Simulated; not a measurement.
The reference is CrSiTe₃ (space group R-3, No. 148; ferromagnetic; a cell from a computed database, its experimental status unchecked; layered, stacked along the Cartesian z axis).

```yaml
crystal:
  lattice:
    - [3.40402, 1.96531, 6.95800]
    - [-3.40402, 1.96531, 6.95800]
    - [0.00000, -3.93062, 6.95800]
  atoms:
    - { symbol: Cr, position: [0.33404, 0.33404, 0.33404] }
    - { symbol: Cr, position: [0.66596, 0.66596, 0.66596] }
    - { symbol: Si, position: [0.94555, 0.94555, 0.94555] }
    - { symbol: Si, position: [0.05445, 0.05445, 0.05445] }
    - { symbol: Te, position: [0.55612, 0.91976, 0.27645] }
    - { symbol: Te, position: [0.44388, 0.08024, 0.72355] }
    - { symbol: Te, position: [0.91976, 0.27645, 0.55612] }
    - { symbol: Te, position: [0.08024, 0.72355, 0.44388] }
    - { symbol: Te, position: [0.27645, 0.55612, 0.91976] }
    - { symbol: Te, position: [0.72355, 0.44388, 0.08024] }
```

Cartesian axes are those of the cell as printed.

Method: r2SCAN+rVV10, scalar-relativistic without spin-orbit coupling.

Before the change:

The pressure comes out as 0.0 GPa.

Now apply this change: the cell is stretched by 2.62 % along z with no lateral relaxation; the atoms relax in the strained cell.

### Question
Predict the new pressure.

### Answer
The pressure (mean of the normal stresses, compression positive) goes from zero to -0.4 GPa.

The magnetic state is the one reached from the starting moments; the real material's order can differ, and small cells can't hold many antiferromagnetic ones. No phonon test of stability was made.
